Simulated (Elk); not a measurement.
## Converging the basis cutoff: Li (Im-3m, 1 atom in the cell)

```
CELL_PARAMETERS angstrom
     -1.75023     1.75023     1.75023
      1.75023    -1.75023     1.75023
      1.75023     1.75023    -1.75023
ATOMIC_POSITIONS crystal
  Li 0.00000 0.00000 0.00000
```

Level of theory: PBEsol, all-electron FP-LAPW, Elk's shipped species files, APW+lo basis with extra local orbitals in Elk.

Base settings: xctype = 22; rgkmax = 8; swidth = 0.00367493 Ha; ngridk = 5 5 5; gmaxvr = 16 1/bohr; nxlo = 2; lorbcnd = true; lmaxi = 3; maxscl = 100.

The second cell is the first with its lattice scaled by 0.98.

The mesh stays at the base's, so the ladder's end is converged at best in this setting alone.

Only quantities that move along the ladder and can be compared are tabulated.

The starting cell has typed, rounded lattice constants, without a prior relaxation at this level. Its lattice was rescaled by up to half a per cent. Values depend on the basis (sphere radii, cutoffs, local orbitals), which need not be converged. Without a gap this mesh is coarse (it stands for a supercell whose shortest vector is 15 Å). Its error can be as large as the few meV/atom between the two cells, so the table shows how that difference converges with the basis, not which cell is truly lower in energy.

Steps (rgkmax): 4.73; 5.06; 5.37; 5.66; 5.93; 6.2; 6.69; 7.16; 7.59; 8; 8.39; 8.76; 9.3; 9.8; 10.58.

Q: What is the coarsest rgkmax that holds the energy of the compressed cell less the first within 1 meV/atom of the last step, with all finer ones?

A: 5.06; the step before is off by 1.8 meV/atom.

Q: What is the coarsest rgkmax that holds the free energy within 5 meV/atom of the last step, with all finer ones?

A: 6.2; the step before is off by 7.0 meV/atom.

```tsv
rgkmax	free energy less the last step's (meV/atom)	energy of the compressed cell less the first (meV/atom)
4.73	50.87	1.30
5.06	29.13	2.53
5.37	17.60	2.82
5.66	11.36	3.10
5.93	6.95	3.31
6.2	4.25	3.09
6.69	1.79	3.15
7.16	0.71	3.15
7.59	0.22	3.14
8	0.04	3.14
8.39	-0.01	3.15
8.76	-0.05	3.15
9.3	-0.08	3.14
9.8	-0.03	3.16
10.58	0.00	3.14
```

The energy difference between the two cells stays within 1 meV/atom of the last step's from 5.06 on, the total only from 7.16 on: much of the error is common to both cells and cancels.
